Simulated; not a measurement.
**Computed paths: interstitial O in bcc Nb, neutral cell**

Defect: interstitial O in bcc Nb, neutral cell. Computed with PBE, PAW (plane waves to 420 eV).

Settings: 36 host sites, the relaxed PBE lattice, a 2×2×3 k-point mesh shifted by half a step, smearing 0.10 eV, spin-restricted, no image-charge correction. Static, classical nuclei. Sites that were not tried may lie lower.

Barriers: single points on a 3×3×4 k-point mesh shifted by half a step at the bands' geometries.

| Route | Start site over the lowest site run (eV) | Hop (Å) | Forward barrier (eV) | Backward barrier (eV) | Neighbours at the start | Neighbours at the saddle | Saddle order | Forward, on the band's own sampling (eV) |
|---|---|---|---|---|---|---|---|---|
| several atoms move together, O the farthest | 0.00 | 1.65 | 0.88 | 0.88 | 2 Nb at 2.02, 4 Nb at 2.29 Å | 4 Nb at 2.03 Å | not checked, on a symmetry element | 0.91 |

Paths come from nudged elastic bands with a climbing image.  A band can be held on a symmetry element, so unchecked saddle points there may be too high.

The whole set of runs took very roughly 1.0 core-hours.
